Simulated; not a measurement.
System: C (within 0.1 Å of Fmmm, No. 69, 4 atoms in the cell; start mp-937760; another form than the element's usual one). Method: HSE06 (PAW).

Numerical settings: plane-wave cutoff 460 eV, 12×12×4 k mesh (along the axes of the cell as run), Fermi–Dirac smearing 0.01 eV, scalar-relativistic PAW data made under PBE.

The cell is the one relaxed with PBEsol. Conventional cell: a = 2.4590 Å, b = 4.2582 Å, c = 7.3636 Å, α = 90.00°, β = 90.00°, γ = 90.00°.

```yaml
crystal:
  lattice:
    - [1.22950, -2.12908, 0.00000]
    - [1.22950, 2.12908, 0.00000]
    - [0.00000, 0.00000, 7.36364]
  atoms:
    - { symbol: C, position: [0.08332, 0.91668, 0.74964] }
    - { symbol: C, position: [0.91668, 0.08332, 0.25036] }
    - { symbol: C, position: [0.41668, 0.58332, 0.74964] }
    - { symbol: C, position: [0.58332, 0.41668, 0.25036] }
```

Q: List the 10 lowest band energies at Γ above −25 eV (eV, relative to the valence band maximum), grouping those that round alike.

A: At Γ: -22.20, -22.06, -9.54, -8.24, -4.02, -4.01 (×3), 3.93, 9.17.

Note: the run warned that its exchange threshold was loose for the stress; cell and atoms aren't relaxed at this level (pressure -2.7 GPa).

A start named mp-… is a Materials Project structure, which need not be a measured phase.
